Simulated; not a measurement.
## Response to strain in Rb

Start from Rb in the bcc (W type) structure (space group Im-3m, No. 229; a = 5.5713 Å; relaxed with 0.1 eV smearing). Axes: x, y, z lie along the cube axes.

Strains are applied to the cell and any free atomic positions relax.

Calculations: DFT with PBEsol, PAW potentials and a 420 eV plane-wave cutoff, without spin-orbit coupling.

Notes on the quantities. energy relative to the base: free energy F.

```
change                       energy relative to the base  volume per atom
---------------------------  ---------------------------  ---------------
base                                          0 meV/atom         86.46 Å³
tensor shear ε_xy = +2.00 %                +0.9 meV/atom         86.43 Å³
tensor shear ε_xy = +0.29 %                 0.0 meV/atom         86.46 Å³
tensor shear ε_xy = +1.14 %                +0.3 meV/atom         86.45 Å³
tensor shear ε_xy = +0.86 %                +0.2 meV/atom         86.46 Å³
tensor shear ε_xy = +0.57 %                +0.1 meV/atom         86.46 Å³
tensor shear ε_xy = +1.43 %                +0.5 meV/atom         86.45 Å³
tensor shear ε_xy = +1.71 %                +0.7 meV/atom         86.44 Å³
```

Stability against distortions was not tested. All final runs are without spin polarisation.
